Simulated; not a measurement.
## WSi2, response to strain

Base system: WSi2 (space group I4/mmm, No. 139; relaxed with 0.1 eV smearing).

```
CELL_PARAMETERS angstrom
     -1.61459     1.61459     3.93512
      1.61459    -1.61459     3.93512
      1.61459     1.61459    -3.93512
ATOMIC_POSITIONS crystal
  W  0.00000 0.00000 0.00000
  Si 0.33452 0.33452 0.00000
  Si 0.66548 0.66548 0.00000
```

Cartesian axes are those of the cell as printed.

Strains are applied to the cell and any free atomic positions relax; under biaxial strain the out-of-plane vector relaxes too; under stress the whole cell relaxes.

Levels (PAW, earlier PAW set): PBE (420 eV, spin-orbit coupling left out); r2SCAN (500 eV, without spin-orbit coupling).

The base cell above is that of PBE; each level relaxes its own structures.

Notes on the quantities. energy relative to the base: free energy F.

| case | energy relative to the base, PBE | energy relative to the base, r2SCAN |
|---|---|---|
| biaxial strain −1.64 %, plane normal [001], relaxed out of plane | +12 meV/atom | ? |
| biaxial strain +0.53 %, plane normal [001], relaxed out of plane | +1.2 meV/atom | ? |
| uniaxial stress, 8 GPa compression along x | +7.0 meV/atom | +6.3 meV/atom |
| uniaxial stress, 8 GPa tension along z | +6.2 meV/atom | +5.4 meV/atom |
| uniaxial stress, 0.5 GPa compression along z | 0.0 meV/atom | 0.0 meV/atom |

Question: Some entries are withheld; estimate them.

Answer: 
- biaxial strain −1.64 %, plane normal [001], relaxed out of plane, energy relative to the base, r2SCAN: +12 meV/atom
- biaxial strain +0.53 %, plane normal [001], relaxed out of plane, energy relative to the base, r2SCAN: +1.2 meV/atom

The two levels differ by at most about 0.9 meV/atom. They put the cases in the same order.

Beyond what the load breaks, stability against distortions was not tested. All final runs are without spin polarisation.
